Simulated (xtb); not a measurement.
xtb 6.7.1, GFN2-xTB: Fc1ccc(-c2c3ccccc3c(-c3cc4cc5sc(F)cc5cc4s3)c3ccccc23)cc1, 50 atoms. The geometry is a generated start, not checked to be a minimum at this level.

* **run flags**: --grad
* **method**: GFN2-xTB
* **--acc**: 1 (default)
* **--etemp (K)**: 300 (default)
* **basis functions**: 164
* **valence electrons**: 162

One run each on 1 thread. Values of broydamp tried: 0.02, 0.05, 0.1, 0.2, 0.4 (default), 0.6, 0.8, 1.

### Question
Which value of broydamp needs the fewest SCC iterations, and what happens away from it?

### Answer
Fewest SCC iterations, within one of each other: 0.2 with 13, 0.4 (default) with 13, 0.6 with 13, 0.8 with 14. The count rises to 20 at 0.02. All converge to one solution.

```
broydamp       SCC iterations            end
-------------  --------------  -------------
0.02                       20  same solution
0.05                       18  same solution
0.1                        15  same solution
0.2                        13  same solution
0.4 (default)              13  same solution
0.6                        13  same solution
0.8                        14  same solution
1                          16  same solution
```
